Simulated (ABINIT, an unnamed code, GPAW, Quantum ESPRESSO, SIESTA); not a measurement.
ZrTi₂ (P6/mmm, 3 atoms in the cell) computed with different codes at matched settings

Self-consistent single point.

```yaml
crystal:
  lattice:
    - [4.72441, 0.00000, 0.00000]
    - [-2.36220, 4.09146, 0.00000]
    - [0.00000, 0.00000, 3.00345]
  atoms:
    - { symbol: Zr, position: [0.00000, 0.00000, 0.00000] }
    - { symbol: Ti, position: [0.66667, 0.33333, 0.50000] }
    - { symbol: Ti, position: [0.33333, 0.66667, 0.50000] }
```

All programs got the same cell, k-point mesh and kind of occupations (in the unnamed code's words: kpoints.mp_grid.grid = 8 8 11; scf.occupations.method = fermi_dirac; scf.occupations.width = 0.1 eV); potentials, basis and cutoffs are each program's usual ones.

```json
[
 {"code": "GPAW", "model": "LDA (Perdew-Wang 92), GPAW PAW datasets LDA (gpaw-data 1.0.1)", "pressure (GPa)": "-7.42", "k-points": "60", "cutoff": "850 eV"},
 {"code": "Quantum ESPRESSO", "model": "LDA (PZ), GBRV 1.5 ultrasoft (LDA) pseudopotentials", "pressure (GPa)": "-7.39", "k-points": "60", "cutoff": "50 Ry"},
 {"code": "SIESTA", "model": "LDA PW92, numerical atomic orbitals TZP, PseudoDojo LDA standard norm-conserving potentials (rewritten from UPF to PSML)", "pressure (GPa)": "-9.42", "k-points": "360", "cutoff": "grid 350 Ry"},
 {"code": "unnamed code", "model": "LDA (PW92), PAW files made with PBE", "pressure (GPa)": "-7.43", "k-points": "60", "cutoff": "420 eV"},
 {"code": "ABINIT", "model": "LDA (PW92), norm-conserving pseudopotentials (PseudoDojo nc-sr-04 LDA standard)", "pressure (GPa)": "-7.36", "k-points": "60", "cutoff": "42 Ha"}
]
```

The spread over the programs that give each value: pressure within 2.06 GPa.

The starting cell comes from a database of computed structures (which also holds hypothetical and non-ambient phases and stackings), without a prior relaxation at this level. On the unnamed code's run: Spin polarisation is off. In the base run, with a pressure of about -7 GPa the cell is away from its equilibrium volume at this level.

Question: Why do the programs differ, and what cannot be compared?

Answer: Differences of this kind can come from the potentials, where these differ, and from what each basis and cutoff leave unconverged. The zero of total energies and Fermi levels follows the potentials and each program's conventions, so they are not compared here. SIESTA uses small atom-centred bases, whose incompleteness enters pressures, forces and empty levels differently from a plane-wave cutoff. The unnamed code's pressure is given at a fixed set of plane waves, as the other plane-wave codes print theirs. The same LDA comes in different parametrisations, which differ slightly. The programs reduce the same mesh by symmetry to different extents, which changes the work and not the result. In the pressure, SIESTA (by 2.02) lies more than 1 GPa from the median of the plane-wave programs.

Left out of this page: Elk and FLEUR (not drawn, or without a comparable value).

The unnamed code is a program for electronic structure.

Keys are those of the unnamed code.
